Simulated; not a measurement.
# Ru, response to strain

The reference is Ru in the hcp (Mg type) structure (space group P6_3/mmc, No. 194; a = 2.691 Å, c = 4.249 Å; relaxed with 0.1 eV smearing). Axes: x lies along a and z along c of the hexagonal cell.

Strains are applied to the cell and any free atomic positions relax; under biaxial strain the out-of-plane vector relaxes too.

Method: Kohn–Sham DFT with the PBEsol functional, run with PAW and 420 eV plane waves, no spin-orbit coupling, earlier PAW set.

Notes on the quantities. energy relative to the base: free energy F; pressure: mean of the normal stresses, compression positive.

| change | energy relative to the base | pressure | volume per atom |
|---|---|---|---|
| base | 0 meV/atom | 0.0 GPa | 13.33 Å³ |
| biaxial strain −1.00 %, plane normal [001] | – | 5.2 GPa | 13.13 Å³ |
| biaxial strain +4.51 %, plane normal [001] | – | -16.4 GPa | 14.20 Å³ |
| uniaxial strain ε_xx = −0.67 % | +1.2 meV/atom | 2.3 GPa | 13.24 Å³ |
| uniaxial strain ε_xx = +0.82 % | +1.7 meV/atom | -2.7 GPa | 13.44 Å³ |
| uniaxial strain ε_yy = −2.92 % | +24 meV/atom | 11.1 GPa | 12.94 Å³ |
| uniaxial strain ε_yy = −1.04 % | +2.9 meV/atom | 3.7 GPa | 13.19 Å³ |
| uniaxial strain ε_zz = −1.21 % | +4.4 meV/atom | 4.6 GPa | 13.17 Å³ |
| uniaxial strain ε_zz = +3.77 % | ? | ? | 13.83 Å³ |
| tensor shear ε_xy = −0.59 % | +1.2 meV/atom | 0.0 GPa | 13.33 Å³ |

### Question
Complete the table.

### Answer

- uniaxial strain ε_zz = +3.77 %, energy relative to the base: +38 meV/atom
- uniaxial strain ε_zz = +3.77 %, pressure: -11.7 GPa

No phonon test of stability was made. The final runs are not spin-polarised.
